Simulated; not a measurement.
Starting structure for Ag on the (0001) surface of 4H silicon carbide (H on every top atom; a constructed slab, bottom: 1 H on 1 bottom sites), one in a cell of 33 Å², started at the site 'top H'.

Host crystal: 4H silicon carbide, with a band gap (PBE, scalar-relativistic without spin-orbit coupling).

```
CELL_PARAMETERS angstrom
      6.18818     0.00000     0.00000
     -3.09409     5.35912     0.00000
      0.00000     0.00000    30.00000
ATOMIC_POSITIONS crystal
  C  0.00000 0.00000 0.35699
  C  0.00000 0.50000 0.35699
  C  0.50000 0.00000 0.35699
  C  0.50000 0.50000 0.35699
  Si 0.33333 0.16667 0.37813
  Si 0.33333 0.66667 0.37813
  Si 0.83333 0.16667 0.37813
  Si 0.83333 0.66667 0.37813
  C  0.33333 0.16667 0.44144
  C  0.33333 0.66667 0.44144
  C  0.83333 0.16667 0.44144
  C  0.83333 0.66667 0.44144
  Si 0.00000 0.00000 0.46251
  Si 0.00000 0.50000 0.46251
  Si 0.50000 0.00000 0.46251
  Si 0.50000 0.50000 0.46251
  C  0.00000 0.00000 0.52569
  C  0.00000 0.50000 0.52569
  C  0.50000 0.00000 0.52569
  C  0.50000 0.50000 0.52569
  Si 0.16667 0.33333 0.54695
  Si 0.16667 0.83333 0.54695
  Si 0.66667 0.33333 0.54695
  Si 0.66667 0.83333 0.54695
  C  0.16667 0.33333 0.61039
  C  0.16667 0.83333 0.61039
  C  0.66667 0.33333 0.61039
  C  0.66667 0.83333 0.61039
  Si 0.00000 0.00000 0.63099
  Si 0.00000 0.50000 0.63099
  Si 0.50000 0.00000 0.63099
  Si 0.50000 0.50000 0.63099
  H  0.00000 0.00000 0.32024
  H  0.00000 0.50000 0.32024
  H  0.50000 0.00000 0.32024
  H  0.50000 0.50000 0.32024
  H  0.00000 0.00000 0.68097
  H  0.00000 0.50000 0.68097
  H  0.50000 0.00000 0.68097
  H  0.50000 0.50000 0.68097
  Ag 0.00000 0.50000 0.74097
```

The numbers are results of PBE (plane waves to 420 eV, PAW), not measurements.

Set-up: 41 atoms, 10.8 Å thick at the start with caps and adatoms under the adsorbate (thin: gaps and levels are the slab's own); mesh 4x4x1; 0.01 eV smearing; dipole correction on; 20 atoms held, the rest relaxed; start symmetry kept, larger cells not searched; spin-polarised, no spin-orbit, no U, no dispersion correction. Held atoms (counted from 1): 1, 2, 3, 4, 5, 6, 7, 8, 9, 10, 11, 12, 13, 14, 15, 16, 33, 34, 35, 36.

**Question.** Which atoms move most when this structure relaxes, how far, and what energy is gained?

**Answer.** the energy falls by 0.10 eV. The run ends with a moment of 1.0 μB a cell. At the end the atom nearest to Ag is the H under it, farther off than in a normal Ag–H bond. In PBE it is, or lies within 0.03 eV of, the lowest of the starts that converged. Moves over a fifth of the largest (Å, atoms counted from 1):

```csv
atom,Δx,Δy,Δz
Ag41,0.00,0.00,0.31
```

Path of the relaxation:

```tsv
step	E − E_final (eV)
1	0.103
2	0.019
3	0.003
4	0.001
5	0.000
6	0.000
```
